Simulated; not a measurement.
What a tighter setting buys: kpoints.mp_grid.grid, a (111) slab of ZnSe (cut from a parent of space group no. 216; 16 atoms in the cell)

Cell: a = 8.1315 Å, b = 8.1315 Å, c = 16.0883 Å, α = 90.00°, β = 90.00°, γ = 60.00°.

Computed with PBEsol, PAW files made with PBE (plane waves).

Base settings: basis.ecutwfc = 420 eV; kpoints.mp_grid.grid = 2 2 1; hamiltonian.xc = pbesol; hamiltonian.pseudopotentials = {kind: paw} (the program's default PAW files); scf.occupations.method = cold; scf.occupations.width = 0.05 eV; efield.axis = 3; efield.dipole_correction = true.

Misses are taken against the tightest run, 12 12 1 (width narrowed by the program to 0.0394 eV), which need not be fully converged itself. The energy is the free energy per atom.

The count of work is k-points × plane waves × bands × iterations; it is no time, and leaves out set-up, grids and terms that scale otherwise. Core times come from one kind of shared machine and are given to one figure; runs under 30 s give none.

The starting cell comes from a database of computed structures (which also holds hypothetical and non-ambient phases and stackings), without a prior relaxation at this level. The slab is cut from that crystal, and its faces are unrelaxed. Its lattice was rescaled in the plane by a random factor within 2.5 % of one. Spin polarisation is off, though cut faces can carry moments; a gap of a slab can lie between surface states. In the base run, forces exceed 1 eV/Å.

| kpoints.mp_grid.grid | energy less reference (meV/atom) | largest difference in the force on any atom (eV/Å) | count of work / reference | core time / reference (rough) |
|---|---|---|---|---|
| 1 1 1 | 318.79 | 0.756 | 0.053 | – |
| 2 2 1 (width narrowed by the program to 0.0318 eV) | 16.81 | 0.009 | 0.12 | – |
| 3 3 1 (width narrowed by the program to 0.0338 eV) | 1.82 | 0.003 | 0.16 | 0.2 |
| 4 4 1 (width narrowed by the program to 0.0351 eV) | 0.34 | 0.002 | 0.21 | 0.2 |
| 5 5 1 (width narrowed by the program to 0.0361 eV) | 0.10 | 0.001 | 0.26 | 0.3 |
| 6 6 1 (width narrowed by the program to 0.0368 eV) | 0.03 | 0.001 | 0.37 | 0.3 |
| 8 8 1 (width narrowed by the program to 0.0379 eV) | 0.01 | 0.000 | 0.53 | 0.5 |
| 9 9 1 (width narrowed by the program to 0.0383 eV) | 0.00 | 0.000 | 0.63 | 0.6 |
| 12 12 1 (width narrowed by the program to 0.0394 eV) | 0.00 | 0.000 | 1.0 | 1 |

Coarsest setting among those run that, with all tighter ones, holds the energy within 20 meV/atom of the reference: 2 2 1 (width narrowed by the program to 0.0318 eV), off by 17 meV/atom; it needs 0.12 of the reference's count of work.

Coarsest setting among those run that, with all tighter ones, holds the energy within 10 meV/atom of the reference: 3 3 1 (width narrowed by the program to 0.0338 eV), off by 1.8 meV/atom; it needs 0.16 of the reference's count of work and about 0.2 of the reference's time.

The step from 1 1 1 to 2 2 1 (width narrowed by the program to 0.0318 eV): it takes the miss in the energy from 320 to 17 meV/atom, for 2.3 times the count of work.

Keys are those of the program.
